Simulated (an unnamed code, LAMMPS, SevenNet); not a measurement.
# How well does each level of theory give the bulk modulus B0 of rutile RuO2?

Reference value: 270 GPa (measured, room temperature, not corrected to a static lattice; as tabulated in LI and ZENG (2008), arXiv:0807.3251).

Q: What do ionic model grimes2000, SevenNet-l3i5, LDA, PBE, PBEsol, r²SCAN give, and how far is each from the reference?

A: 
```tsv
level (code)	value (GPa)	cell (Å³/atom)	difference (%)
ionic model grimes2000 (shell model, LAMMPS)	316	10.39	+17.0
SevenNet-l3i5	242	10.80	-10.4
LDA (unnamed code)	301	10.04	+11.5
PBE (unnamed code)	251	10.64	-7.0
PBEsol (unnamed code)	279	10.28	+3.3
r²SCAN (unnamed code)	280	10.39	+3.7
```

The ionic model grimes2000 was made for pyrochlore oxides, so rutile RuO2, a metal, lies outside its intended use. The reference is not for a static lattice or low temperature, so close values are not ranked against it.

The reference isn't brought to a static lattice, while the calculations are for one, so the differences are not the levels' errors alone. A static lattice is as a rule stiffer than a warm one, by over a tenth in soft solids. The crystal itself was run without spin with LDA, PBE, PBEsol, r²SCAN; a magnetic state was not tried in these runs. Each level is taken at its own relaxed cell. Cutoffs differ between the levels. The unnamed code's density-functional and Hartree–Fock values are scalar-relativistic unless marked +SOC, with PAW data made under PBE.

Empirical potentials (ionic model grimes2000) are fitted to chosen data: where that held the value shown, agreement is built in, and what lay outside the fit can be far off. Machine-learned potentials (SevenNet-l3i5) are trained on DFT data: a solid inside that data is no test of them.

Differences are worked out from the printed values.

The unnamed code is a first-principles code.
